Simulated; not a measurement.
Start of a relaxation of wurtzite ZnO, (10-10) cell, strained to AlN +2.0% (held in plane at the lattice of AlN strained by +2 %):

```yaml
crystal:
  lattice:
    - [3.19283, 0.00000, 0.00000]
    - [0.00000, 5.11852, 0.00000]
    - [0.00000, 0.00000, 5.82918]
  atoms:
    - { symbol: Zn, position: [0.00000, 0.00000, 0.00000] }
    - { symbol: O, position: [0.00000, 0.37600, 0.00000] }
    - { symbol: Zn, position: [0.50000, 0.50000, 0.16667] }
    - { symbol: O, position: [0.50000, 0.87600, 0.16667] }
    - { symbol: Zn, position: [0.50000, 0.00000, 0.50000] }
    - { symbol: O, position: [0.50000, 0.37600, 0.50000] }
    - { symbol: Zn, position: [0.00000, 0.50000, 0.66667] }
    - { symbol: O, position: [0.00000, 0.87600, 0.66667] }
```

These are PBE (plane waves to 420 eV, PAW) values and carry that method's errors. Scalar-relativistic, without spin–orbit coupling. Its k-point mesh 10×6×5, Fermi–Dirac width 0.01 eV.

Held fixed: cell quantities a, b, angles; free forces relaxed under 0.01 eV/Å.

Q: What does it relax into, and how much energy is released?

A: The energy falls by 0.091 eV, and the end has space group Cmc2_1, which the start had and the run cannot lower.

```yaml
crystal:
  lattice:
    - [3.19283, 0.00000, 0.00000]
    - [0.00000, 5.11852, 0.00000]
    - [0.00000, 0.00000, 5.86346]
  atoms:
    - { symbol: Zn, position: [0.00000, 0.99346, 0.99665] }
    - { symbol: O, position: [0.00000, 0.38254, 0.99394] }
    - { symbol: Zn, position: [0.50000, 0.49346, 0.17002] }
    - { symbol: O, position: [0.50000, 0.88254, 0.17273] }
    - { symbol: Zn, position: [0.50000, 0.99346, 0.49665] }
    - { symbol: O, position: [0.50000, 0.38254, 0.49394] }
    - { symbol: Zn, position: [0.00000, 0.49346, 0.67002] }
    - { symbol: O, position: [0.00000, 0.88254, 0.67273] }
```
